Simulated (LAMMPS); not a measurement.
MD from the crystal across the composition of HfO2 (fluorite) with a share x of Hf sites La and one O vacancy for every two La, which keeps the cell neutral; enthalpies count from separated ions; all at 1500 K and zero pressure.

Level of theory: classical MD, Buckingham potential of Lewis and Catlow, J. Phys. C 18, 1149 (1985), first set, used with rigid ions (no shells), PPPM sums, short-range terms cut at 10 Å, modified for these runs by an r^-4 repulsive force inside the short-range force's maximum, run in LAMMPS.

```
x                     volume                                                state                   enthalpy  T (K)
----  ----------------------  ---------------------------------------------------  -------------------------  -----
0.08  11.838 ± 0.002 Å³/atom  crystal in place, with slow hops of O within 100 ps  -35.7537 ± 0.0008 eV/atom   1500
0.16  12.320 ± 0.002 Å³/atom  crystal in place, with slow hops of O within 100 ps  -34.9491 ± 0.0009 eV/atom   1500
0.3   13.234 ± 0.003 Å³/atom  crystal in place, with slow hops of O within 100 ps  -33.4660 ± 0.0005 eV/atom   1500
```

Caution: the potential ionic pair potential lewis1985a is fitted to static crystal properties with a polarisable anion, which is rigid here.

Caution: the random arrangement on this lattice is imposed, and need not be a phase that exists in equilibrium.

States go by the mean squared displacement: a species diffuses where it passes 1.5 Å², still rises and gives D over 1e-6 cm²/s; a crystal has left its structure where atoms lie 0.35 Å off their sites on average or a cubic box changes its shape by 3 %, or the axial ratios of another lie 8 % off the starting cell's, which the potential's own relaxation can also do.

Errors shown are sampling errors alone.
